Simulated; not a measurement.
## KMgF3: response to strain

Base system: KMgF₃ in the cubic perovskite structure (space group Pm-3m, No. 221).

```
CELL_PARAMETERS angstrom
      3.99133     0.00000     0.00000
      0.00000     3.99133     0.00000
      0.00000     0.00000     3.99133
ATOMIC_POSITIONS crystal
  K  0.00000 0.00000 0.00000
  Mg 0.50000 0.50000 0.50000
  F  0.50000 0.00000 0.50000
  F  0.00000 0.50000 0.50000
  F  0.50000 0.50000 0.00000
```

Cartesian axes are those of the cell as printed.

Strains are applied to the cell and any free atomic positions relax; under biaxial strain the out-of-plane vector relaxes too.

All numbers come from an electronic-structure code, PBEsol, PAW, cutoff 420 eV, no spin-orbit coupling.

| biaxial strain, plane normal [001], relaxed out of plane (%) | out-of-plane strain (%) |
|---|---|
| 0 | 0.00 |
| 1.2 | -0.65 |
| 1.8 | -0.96 |
| 2.4 | ? |
| 3 | -1.56 |

Problem. Fit ε⊥ = −νε + γε² (strains in %) to the rows shown and predict the withheld row.

Solution. Least squares on the printed values gives ν = 0.55 (the biaxial Poisson response) and γ = 0.012 (largest residual 0.00 %); this predicts -1.26 %, and the run gives -1.27 %, in agreement.

Stability against distortions was not tested.
